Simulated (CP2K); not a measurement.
Input and output of a self-consistent single point for HfC (Fm-3m, 2 atoms in the cell) (CP2K).

Method of the run: PBEsol, GPW, DZVP-MOLOPT-SR-GTH basis, GTH-PBE potentials (GTH_POTENTIALS) run with CP2K 2026.2.

```yaml
crystal:
  lattice:
    - [3.22188, 0.00000, 0.00000]
    - [1.61094, 2.79023, 0.00000]
    - [1.61094, 0.93008, 2.63065]
  atoms:
    - { symbol: Hf, position: [0.00000, 0.00000, 0.00000] }
    - { symbol: C, position: [0.50000, 0.50000, 0.50000] }
```

Reference input (self-consistent single point, DFT PBEsol, GPW, DZVP-MOLOPT-SR-GTH basis, GTH-PBE potentials (GTH_POTENTIALS)): CUTOFF = 500 Ry; REL_CUTOFF = 40 Ry; SMEAR/METHOD = FERMI_DIRAC; ELECTRONIC_TEMPERATURE = 580.23 K; KPOINTS/SCHEME = MONKHORST-PACK 7 7 7; XC_FUNCTIONAL = PBE:PBESOL; Hf/BASIS_SET = DZVP-MOLOPT-SR-GTH-q12; Hf/POTENTIAL = GTH-PBE-q12; C/BASIS_SET = DZVP-MOLOPT-SR-GTH-q4; C/POTENTIAL = GTH-PBE-q4; METHOD = GPW; EPS_DEFAULT = 1e-10. This run's input differs from it in these lines:

```diff
@@ -34,4 +34,4 @@
       &SMEAR ON
-        METHOD FERMI_DIRAC
-        ELECTRONIC_TEMPERATURE [K] 580.23
+        METHOD MARZARI_VANDERBILT
+        SIGMA [eV] 0.1
       &END SMEAR
```

Output, abridged:

```
 SCF WAVEFUNCTION OPTIMIZATION

  Step     Update method      Time    Convergence         Total energy    Change
     1 NoMix/Diag. 0.20E+00      -     1.69571536       -55.2550197485 -5.53E+01
     2 Broy./Diag. 0.20E+00      -     0.13395952       -55.0188720514  2.36E-01
     3 Broy./Diag. 0.20E+00      -     0.09513043       -55.0880274965 -6.92E-02
     4 Broy./Diag. 0.20E+00      -     0.02392406       -54.9980405571  9.00E-02
     5 Broy./Diag. 0.20E+00      -     0.00712872       -54.9204765300  7.76E-02
     6 Broy./Diag. 0.20E+00      -     0.00151193       -54.9132583962  7.22E-03
   [... 2 lines left out ...]
     9 Broy./Diag. 0.20E+00      -     0.00000842       -54.9273882164 -4.20E-05
    10 Broy./Diag. 0.20E+00      -     0.00000012       -54.9274024699 -1.43E-05
    11 Broy./Diag. 0.20E+00      -     0.00000016       -54.9274021060  3.64E-07
    12 Broy./Diag. 0.20E+00      -     2.4082E-09       -54.9274025082 -4.02E-07
  *** SCF run converged in    12 steps ***

  Overlap energy of the core charge distribution:               0.00000000316123
  Self energy of the core charge distribution:                -85.87366866861959
  Core Hamiltonian energy:                                     19.70132689145221
  Hartree energy:                                              19.08250369380347
  Exchange-correlation energy:                                 -7.83752562444852
  Smearing free energy correction:                             -0.00003880352782
  Fermi energy:                                                 0.43840387808459

  Total energy:                                               -54.92740250818007

 ENERGY| Total FORCE_EVAL ( QS ) energy [hartree]            -54.927402529255986

 FORCES| Atomic forces [hartree/bohr]
   [... lines left out ...]

 STRESS| Analytical stress tensor [bar]
 STRESS|                        x                   y                   z
 STRESS|      x        5.85280455939E+04   4.54614584720E+00   3.21615326645E+00
 STRESS|      y        4.54614584720E+00   5.85231978468E+04   1.97400770178E+00
 STRESS|      z        3.21615326645E+00   1.97400770178E+00   5.85208753403E+04
 STRESS| 1/3 Trace                                             5.85240395936E+04
```

The run converged in 12 iterations. Against the reference run the free energy rises by 1.2 meV/atom and the pressure hardly changes (5.93 to 5.85 GPa).

The starting cell comes from a database of computed structures (which also holds hypothetical and non-ambient phases and stackings), without a prior relaxation at this level. Its lattice was rescaled by a random factor within 2.5 % of one. Values carry the incompleteness of an atom-centred basis. The potentials were made for another functional than the one used. With a pressure of about 6 GPa the cell is away from its equilibrium volume at this level.

Cost on one core of a shared machine: roughly 60 s.
